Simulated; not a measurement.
A computed series for RbBr: response to strain

The reference is RbBr in the rock salt structure (space group Fm-3m, No. 225).

```
CELL_PARAMETERS angstrom
      0.00000     3.42164     3.42164
      3.42164     0.00000     3.42164
      3.42164     3.42164     0.00000
ATOMIC_POSITIONS crystal
  Rb 0.00000 0.00000 0.00000
  Br 0.50000 0.50000 0.50000
```

Cartesian axes are those of the cell as printed.

Strains are applied to the cell and any free atomic positions relax.

Calculations: PBEsol, PAW, 420 eV (no spin-orbit coupling).

Candidates:
(a) uniaxial strain ε_zz = +1.00 %
(b) uniaxial strain ε_zz = −2.50 %
(c) uniaxial strain ε_zz = −3.00 %
(d) uniaxial strain ε_zz = −2.00 %
(e) uniaxial strain ε_zz = −1.50 %

Notes on the quantities. energy relative to the base: free energy F.

Question: Order them by energy relative to the base, highest first.

Answer: (c) uniaxial strain ε_zz = −3.00 % (+4.4 meV/atom), (b) uniaxial strain ε_zz = −2.50 % (+3.0 meV/atom), (d) uniaxial strain ε_zz = −2.00 % (+1.9 meV/atom), (e) uniaxial strain ε_zz = −1.50 % (+1.0 meV/atom), (a) uniaxial strain ε_zz = +1.00 % (+0.4 meV/atom)

Stability against distortions was not tested.
